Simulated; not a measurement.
Step 3 of the relaxation of W on the P site in WP2 (Cmc2_1), charge 0: positions (Å) and forces (eV/Å). Computed with PBE, PAW (plane waves to 420 eV). 3×3×4 shifted k-points, no spin polarisation. The relaxation began from host sites. No random moves were made, so the site's symmetry is held.

```
96
Lattice="12.7479 0.0000 0.0000 0.0000 11.2157 0.0000 0.0000 0.0000 10.0071" Properties=species:S:1:pos:R:3:forces:R:3 pbc="T T T"
W      0.0000     0.9986     4.6384    0.0000    0.1539   -0.1732
P      0.0000     2.2607     0.9609    0.0000   -0.0299    0.1272
P      0.0000     8.9169     3.4769    0.0000    0.0588   -0.0029
P      0.0000    10.3968     1.8983    0.0000    0.0840    0.2006
P      1.5746     3.3096     3.5127    0.0936    0.1004   -0.0511
P      1.5849     4.8115     1.9172    0.0074   -0.0154    0.0246
P      1.5935     6.3860     4.4089    0.0112   -0.0102    0.0110
P      1.5968     7.8582     0.9906   -0.0185    0.0326    0.0279
W      0.0000     4.5612    -0.0095    0.0000   -0.0371   -0.0429
W      0.0000     6.6390     2.4925    0.0000    0.0840    0.0389
W      1.5755     1.0287     2.4761    0.2622    0.1192   -0.2235
W      1.5934    10.1519    -0.0098   -0.0073    0.0769   -0.0428
P      0.0000     0.7632     9.4215    0.0000   -0.1227   -0.0407
P      0.0000     2.4985     6.3163    0.0000    0.5532    0.7655
P      0.0000     8.9591     8.4907    0.0000    0.0383   -0.0935
P      0.0000    10.4632     6.8368    0.0000   -0.3234    0.4972
P      1.6174     3.3522     8.5196   -0.0542    0.0201   -0.0597
P      1.6223     4.8518     6.9357   -0.0190   -0.1264    0.0305
P      1.5977     6.3866     9.4098    0.0304   -0.0045    0.0861
P      1.5851     7.8647     6.0014    0.0293   -0.0881   -0.0259
W      0.0000     4.5804     5.0238    0.0000   -0.1335   -0.1756
W      0.0000     6.6572     7.5039    0.0000   -0.0671   -0.0025
W      1.5864     1.0512     7.4940   -0.0437    0.0972   -0.1045
W      1.5951    10.1410     4.9645    0.2684   -0.1043    0.1139
P      3.1694     0.7807     4.4051   -0.0056   -0.0740   -0.0834
P      3.1833     2.2775     1.0197    0.0472   -0.0609   -0.0809
P      3.2035     8.9377     3.4826    0.0474   -0.0494   -0.0161
P      3.1914    10.4288     1.9112    0.0187   -0.0203   -0.0579
P      4.7841     3.3371     3.5086   -0.0153    0.0026   -0.0267
P      4.7882     4.8189     1.9186   -0.0220    0.0234   -0.0150
P      4.7801     6.3814     4.4184    0.0129    0.0324   -0.0140
P      4.7818     7.8632     0.9987    0.0073    0.0289    0.0089
W      3.1953     4.5611     0.0074   -0.0225    0.0183    0.0369
W      3.1908     6.6416     2.4993    0.0015   -0.0316   -0.0005
W      4.7764     1.0496     2.5040    0.0806   -0.0090   -0.0116
W      4.7819    10.1636    -0.0032   -0.0212    0.0470   -0.0729
P      3.1901     0.7799     9.4354   -0.0537   -0.0188   -0.0945
P      3.2038     2.2586     6.0073   -0.0025   -0.0267   -0.0547
P      3.1877     8.9587     8.4933   -0.0120   -0.0233   -0.0376
P      3.1752    10.4292     6.8883    0.0633   -0.0367    0.0866
P      4.7794     3.3374     8.5055    0.0071    0.0533    0.0222
P      4.7777     4.8222     6.9159    0.0133   -0.0126    0.0368
P      4.7868     6.3889     9.4165    0.0016   -0.0351   -0.0032
P      4.7839     7.8747     5.9974    0.0021   -0.0143   -0.0281
W      3.1834     4.5477     5.0026    0.0125    0.0088   -0.0325
W      3.1934     6.6602     7.5028    0.0559    0.0096    0.0011
W      4.7818     1.0387     7.5066   -0.0652    0.0508    0.0420
W      4.7852    10.1693     4.9882   -0.0137   -0.0442    0.0608
P      6.3740     0.7777     4.4137    0.0000    0.0297    0.0118
P      6.3740     2.2654     1.0014    0.0000   -0.0541    0.0043
P      6.3740     8.9510     3.4905    0.0000   -0.0323   -0.0055
P      6.3740    10.4380     1.9115    0.0000   -0.0477   -0.0303
P      7.9638     3.3371     3.5086    0.0153    0.0026   -0.0267
P      7.9597     4.8189     1.9186    0.0220    0.0234   -0.0150
P      7.9678     6.3814     4.4184   -0.0129    0.0324   -0.0140
P      7.9661     7.8632     0.9987   -0.0073    0.0289    0.0089
W      6.3740     4.5566    -0.0023    0.0000    0.0098   -0.0072
W      6.3740     6.6483     2.5030    0.0000    0.0077   -0.0273
W      7.9715     1.0496     2.5040   -0.0806   -0.0090   -0.0116
W      7.9660    10.1636    -0.0032    0.0212    0.0470   -0.0729
P      6.3740     0.7778     9.4218    0.0000   -0.0105    0.0042
P      6.3740     2.2551     6.0087    0.0000    0.0286   -0.0493
P      6.3740     8.9505     8.4944    0.0000   -0.0149    0.0046
P      6.3740    10.4310     6.9022    0.0000   -0.0138    0.0497
P      7.9685     3.3374     8.5055   -0.0071    0.0533    0.0222
P      7.9702     4.8222     6.9159   -0.0133   -0.0126    0.0368
P      7.9611     6.3889     9.4165   -0.0016   -0.0351   -0.0032
P      7.9640     7.8747     5.9974   -0.0021   -0.0143   -0.0281
W      6.3740     4.5564     5.0057    0.0000   -0.0069    0.0293
W      6.3740     6.6501     7.4996    0.0000    0.0147    0.0132
W      7.9661     1.0387     7.5066    0.0652    0.0508    0.0420
W      7.9628    10.1693     4.9882    0.0137   -0.0442    0.0608
P      9.5785     0.7807     4.4051    0.0056   -0.0740   -0.0834
P      9.5646     2.2775     1.0197   -0.0472   -0.0609   -0.0809
P      9.5444     8.9377     3.4826   -0.0474   -0.0494   -0.0161
P      9.5566    10.4288     1.9112   -0.0187   -0.0203   -0.0579
P     11.1733     3.3096     3.5127   -0.0936    0.1004   -0.0511
P     11.1631     4.8115     1.9172   -0.0074   -0.0154    0.0246
P     11.1544     6.3860     4.4089   -0.0112   -0.0102    0.0110
P     11.1511     7.8582     0.9906    0.0185    0.0326    0.0279
W      9.5526     4.5611     0.0074    0.0225    0.0183    0.0369
W      9.5571     6.6416     2.4993   -0.0015   -0.0316   -0.0005
W     11.1724     1.0287     2.4761   -0.2622    0.1192   -0.2235
W     11.1545    10.1519    -0.0098    0.0073    0.0769   -0.0428
P      9.5578     0.7799     9.4354    0.0537   -0.0188   -0.0945
P      9.5441     2.2586     6.0073    0.0025   -0.0267   -0.0547
P      9.5602     8.9587     8.4933    0.0120   -0.0233   -0.0376
P      9.5727    10.4292     6.8883   -0.0633   -0.0367    0.0866
P     11.1305     3.3522     8.5196    0.0542    0.0201   -0.0597
P     11.1257     4.8518     6.9357    0.0190   -0.1264    0.0305
P     11.1503     6.3866     9.4098   -0.0304   -0.0045    0.0861
P     11.1628     7.8647     6.0014   -0.0293   -0.0881   -0.0259
W      9.5645     4.5477     5.0026   -0.0125    0.0088   -0.0325
W      9.5545     6.6602     7.5028   -0.0559    0.0096    0.0011
W     11.1616     1.0512     7.4940    0.0437    0.0972   -0.1045
W     11.1528    10.1410     4.9645   -0.2684   -0.1043    0.1139
```

The cell's energy here lies 0.11 eV above the relaxed end, reached after 7 steps.
